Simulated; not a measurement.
A calculation on SrSnO3 (I4/mcm, No. 140, 10 atoms in the cell; start mp-12867; a measured phase of this formula has another space group) returned lattice constant a 5.692 Å, lattice parameter c 8.293 Å, equilibrium volume per atom 13.43 Å³/atom.

Question: Which level of theory produced these numbers?
A. PBE-D3(BJ)
B. r²SCAN-D4
C. r²SCAN+rVV10
D. PBEsol

Answer: A, PBE-D3(BJ)

The others give: r²SCAN-D4 5.662 Å, 8.213 Å, 13.17 Å³/atom; PBEsol 5.661 Å, 8.243 Å, 13.21 Å³/atom; r²SCAN+rVV10 5.656 Å, 8.209 Å, 13.13 Å³/atom.

Unless a cell is named, each level is at its own relaxed cell (PBE-D3(BJ) 13.43, PBEsol 13.21, r²SCAN-D4 13.17, r²SCAN+rVV10 13.13 Å³/atom).

Caveats: the relaxation could not lower the start's symmetry, so the cell can be a saddle point above a distorted one (r²SCAN-D4, PBEsol, r²SCAN+rVV10, PBE-D3(BJ)). The program's density-functional and Hartree–Fock values are scalar-relativistic unless marked +SOC, with PAW data made under PBE.

A start named mp-… is a Materials Project structure, which need not be a measured phase.
